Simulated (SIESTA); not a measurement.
Input and output of a self-consistent single point for CuCl (F-43m, 2 atoms in the cell) (SIESTA).

Computed with GGA PBEsol, numerical atomic orbitals DZP, PseudoDojo PBEsol standard norm-conserving potentials (rewritten from UPF to PSML) in SIESTA 5.4.2.

```yaml
crystal:
  lattice:
    - [0.00000, 2.70500, 2.70500]
    - [2.70500, 0.00000, 2.70500]
    - [2.70500, 2.70500, 0.00000]
  atoms:
    - { symbol: Cu, position: [0.00000, 0.00000, 0.00000] }
    - { symbol: Cl, position: [0.25000, 0.25000, 0.25000] }
```

Reference input (self-consistent single point, DFT, GGA PBE, numerical atomic orbitals DZP, PseudoDojo PBE standard norm-conserving potentials (rewritten from UPF to PSML)): XC.functional = GGA; XC.authors = PBE; potentials = PseudoDojo PBE standard; PAO.BasisSize = DZP; PAO.EnergyShift = 0.005 Ry; MeshCutoff = 400 Ry; kgrid.MonkhorstPack = 9 9 9; OccupationFunction = FD; ElectronicTemperature = 50 meV; MaxSCFIterations = 150; SCF.Mixer.Method = Pulay; SCF.Mixer.Weight = 0.25. This run's input differs from it in these lines:

```diff
@@ -1,2 +1,2 @@
-# files in the folder: Cu.psml Cl.psml (PseudoDojo PBE standard)
+# files in the folder: Cu.psml Cl.psml (PseudoDojo PBEsol standard)
 SystemName  CuCl
@@ -23,3 +23,3 @@
 XC.functional                GGA
-XC.authors                   PBE
+XC.authors                   PBEsol
 PAO.BasisSize                DZP
```

Output, abridged:

```
        iscf     Eharris(eV)        E_KS(eV)     FreeEng(eV)     dDmax    Ef(eV) dHmax(eV)
   scf:    1    -5531.474043    -5577.825011    -5577.844331  0.728237  0.519362 34.001116
   scf:    2    -5598.231597    -5599.524684    -5599.524684  1.096209 -3.257031  5.938430
   scf:    3    -5600.380125    -5600.023852    -5600.023852  0.148065 -2.976375  2.257011
   scf:    4    -5600.120361    -5600.115401    -5600.115402  0.107675 -2.766943  0.487511
   scf:    5    -5600.119129    -5600.117468    -5600.117469  0.014643 -2.857138  0.194204
   scf:    6    -5600.118446    -5600.118106    -5600.118107  0.006115 -2.868818  0.036568
   scf:    7    -5600.118106    -5600.118125    -5600.118125  0.002321 -2.875598  0.019787
   scf:    8    -5600.118133    -5600.118131    -5600.118131  0.000692 -2.873663  0.002797
   scf:    9    -5600.118131    -5600.118131    -5600.118131  0.000048 -2.873525  0.001622
   scf:   10    -5600.118131    -5600.118131    -5600.118131  0.000065 -2.873352  0.000002
SCF Convergence by DM+H criterion
max |DM_out - DM_in|         :     0.0000653384
max |H_out - H_in|      (eV) :     0.0000020222
SCF cycle converged after 10 iterations

Using DM_out to compute the final energy and forces

siesta: E_KS(eV) =            -5600.1181

siesta: E_KS - E_eggbox =     -5600.1181

siesta: Atomic forces (eV/Ang):
     1    0.000015    0.000015    0.000015
     2   -0.000015   -0.000015   -0.000015
   Tot    0.000000    0.000000    0.000000
   Max    0.000015
   Res    0.000015    sqrt( Sum f_i^2 / 3N )
   Max    0.000015    constrained

Stress tensor Voigt[x,y,z,yz,xz,xy] (kbar):       27.55       27.55       27.55       -0.19       -0.19       -0.19
(Free)E + p*V (eV/cell)    -5600.7988
Target enthalpy (eV/cell)    -5600.1181

siesta: Program's energy decomposition (eV):
siesta: FreeEng =     -5600.118131

   [... lines left out ...]
siesta:     0.017196   -0.000120   -0.000120
siesta:    -0.000120    0.017196   -0.000120
siesta:    -0.000120   -0.000120    0.017196

siesta: Cell volume =         39.585105 Ang**3

siesta: Pressure (static):
siesta:                Solid            Molecule  Units
siesta:          -0.00018729         -0.00018729  Ry/Bohr**3
siesta:          -0.01719632         -0.01719581  eV/Ang**3
siesta:         -27.55153511        -27.55072939  kBar
```

The run converged in 10 iterations. Against the reference run the pressure goes from 1.33 to -2.76 GPa and the gap on the mesh goes from 1.182 to 1.044 eV.

The starting cell has typed, rounded lattice constants, without a prior relaxation at this level. Values carry the incompleteness of an atom-centred basis.
